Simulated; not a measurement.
The reference is C (space group I4/mmm, No. 139; a model cell, its experimental status unchecked).

```
C
1.0
   -2.17820     2.17820     1.24946
    2.17820    -2.17820     1.24946
    2.17820     2.17820    -1.24946
C
4
Direct
  0.18031   0.18031   0.36062
  0.18031   0.81969   0.00000
  0.81969   0.18031   0.00000
  0.81969   0.81969   0.63938
```

Levels (PAW): PBEsol (420 eV, spin-orbit coupling left out); r2SCAN (500 eV, scalar-relativistic without spin-orbit coupling).

The geometry is relaxed with PBEsol.

| Property | Value |
|---|---|
| PBEsol lowest conduction level above the VBM at special points | N 4.36 eV; Γ 4.39 eV; M 4.65 eV; X 5.13 eV |
| PBEsol width of the top valence band | 5.83 eV |
| PBEsol pressure | 0.00 GPa |

Task: Predict the lowest conduction level above the VBM at special points, width of the top valence band and pressure from r2SCAN.

Result: The lowest conduction level above the VBM at special points changes from N 4.36 eV; Γ 4.39 eV; M 4.65 eV; X 5.13 eV to N 4.69 eV; Γ 4.68 eV; M 4.95 eV; X 5.54 eV; the width of the top valence band goes up by 0.214 eV to 6.05 eV; the pressure goes from zero to 2.05 GPa.

Single points use the geometry relaxed with PBEsol. Their cutoffs differ, which shifts pressures a little. The levels and masses belong to the bands next to the band gap. Whether these cells are dynamically stable was not tested. This is not the structure that C has at room temperature and ambient pressure.
